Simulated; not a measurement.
Density of states of a (001) slab of HfO2 (cut from a parent of space group no. 137; 12 atoms in the cell).

```xyz
12
Lattice="3.4819 0.0000 0.0000 0.0000 3.4819 0.0000 0.0000 0.0000 23.7977" Properties=species:S:1:pos:R:3 pbc="T T T"
Hf     1.7409     1.7409     8.0200
Hf     0.0000     0.0000    10.6059
Hf     1.7409     1.7409    13.1918
Hf     0.0000     0.0000    15.7777
O      0.0000     1.7409     9.0399
O      0.0000     1.7409    11.6258
O      1.7409     0.0000     9.5859
O      1.7409     0.0000     7.0000
O      0.0000     1.7409    14.2118
O      0.0000     1.7409    16.7977
O      1.7409     0.0000    14.7578
O      1.7409     0.0000    12.1719
```

Computed with PBE, PAW files (plane waves).

SCF settings: kpoints.mp_grid.grid = 5 5 1; hamiltonian.xc = pbe; hamiltonian.pseudopotentials = {kind: paw} (the program's default PAW files); scf.occupations.method = cold; scf.occupations.width = 0.2 eV. Keys of the DOS step: output.dos.nscf_kmesh.grid = 8 8 1; output.dos.method = {smearing: {sigma: 0.3}} eV.

The starting cell comes from a database of computed structures (which also holds hypothetical and non-ambient phases and stackings), without a prior relaxation at this level. The slab is cut from that crystal, and its faces are unrelaxed. Its lattice was rescaled in the plane by a random factor within 2.5 % of one. Spin-orbit coupling is off. Spin polarisation is off, though cut faces can carry moments; a gap of a slab can lie between surface states.

Total DOS (both spins), as means of the tabulated values in each energy bin; the zero is the program's Fermi level or highest filled level, and the curve is cut to this window:

(E (eV), states/eV/cell): (-7.80, 2.39); (-7.40, 5.88); (-7.00, 9.31); (-6.60, 8.60); (-6.20, 8.11); (-5.80, 6.97); (-5.40, 5.86); (-5.00, 5.59); (-4.60, 8.42); (-4.20, 10.6); (-3.80, 11.7); (-3.40, 12.6); (-3.00, 10.7); (-2.60, 7.85); (-2.20, 3.75); (-1.80, 0.51); (-1.40, 0.01); (-1.00, 0.00); (-0.60, 0.00); (-0.20, 0.00); (0.20, 0.00); (0.60, 0.00); (1.00, 0.00); (1.40, 0.05); (1.80, 0.45); (2.20, 1.41); (2.60, 4.43); (3.00, 11.4); (3.40, 15.1); (3.80, 11.1); (4.20, 5.30); (4.60, 0.82); (5.00, 2.25)

The gap on the SCF mesh is 4.33 eV.

Keys are those of the program.
